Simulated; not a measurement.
## LiF, element substitutions

Start from LiF in the rock salt structure (space group Fm-3m, No. 225; a = 4.0077 Å).

Each row replaces one element on all its sites; cell and atoms are relaxed.

Method: PBEsol (plane waves to 420 eV, PAW, no SOC).

### Question
Only one of these has no band gap. Which?
A. Li → Na
B. Li → Be
C. Li → H

### Answer
B, Li → Be. Computed: Li → Be: zero; Li → H: 3.12 eV; Li → Na: 6.20 eV

Whether these cells are dynamically stable was not tested. As relaxed here, BeF and HF are hypothetical phases, not in the database extracts checked. All final runs are without spin polarisation. An odd electron count without spin: BeF.

The program is a code for electronic structure.
